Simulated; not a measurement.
MgO under load (space group R-3m), r2SCAN, rigid bands. Condition of this run: biaxial stress in (111) of -12 GPa (compression positive) (the target of the relaxation). Band gap 4.80 eV, N_c = 5.33e18 cm⁻³ and N_v = 6.02e19 cm⁻³ at 300 K, direction-averaged conductivity masses of 0.354 mₑ (electrons) and 1.24 mₑ (holes). Take k_BT = 0.02585 eV.

### Question
Find the intrinsic carrier density and the intrinsic Fermi level.

### Answer
n_i = √(N_c N_v) exp(−E_g/2k_BT) = 1.79e19 × exp(−92.84) = 8.6e-22 cm⁻³. The level lies (k_BT/2) ln(N_v/N_c) = 31 meV from mid-gap (positive towards the conduction band). Each 0.1 eV added to the gap lowers n_i by a factor of 6.9.

### Question
A film of it is 3 nm thick. Estimate the confinement energies in an infinite well.

### Answer
ħ²π²/(2m t²) = 0.376 eV·nm²/(m/mₑ × t²) gives 118 meV for electrons and 33.7 meV for holes, so the gap would widen to about 4.95 eV. Finite barriers and nonparabolic bands lower this, and with several valleys or bands the heaviest mass along the normal sets the lowest level, not this average.

### Question
What thermal injection velocity √(2k_BT/πm) limits a ballistic channel?

### Answer
9.04e6 cm/s for electrons and 4.83e6 cm/s for holes, a ratio of √(m_h/m_e) = 1.87, for dilute carriers.

Rigid bands with the computed gap; masses take one relaxation time for all states. Under this load holes are much lighter along [111] than within the (111) plane, so the hole confinement energy and injection velocity from the averaged mass are only rough and depend on the direction. Spin-orbit coupling is left out. Geometry: cell and atoms relaxed with PBEsol.
